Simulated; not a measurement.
ZnS (zinc blende, F-43m); conventional cell a = 5.357 Å, b = 5.357 Å, c = 5.357 Å, α = 90.00°, β = 90.00°, γ = 90.00°.

Another polymorph of this substance is known too; which is more stable was not tested here. Dynamical quadrupoles are not included in the interpolation of the phonons between the solved wave vectors. Unless called populations, κ holds the coherence term between modes besides the Boltzmann populations.

Task: Estimate the lattice thermal conductivity at 250 K from the linearised phonon Boltzmann equation (three-phonon plus isotope scattering), PBEsol (third-order constants from a 54-atom supercell out to 4.9 Å, harmonic mesh 6×6×6, k mesh 6×6×6, scattering mesh 17×17×17).

Result: κ = 64 W/(m K). Four-phonon, boundary and defect scattering are left out; adding them would lower the computed value.

The PAW data sets were generated under PBE and serve the other functionals too.

The program is an electronic-structure code.
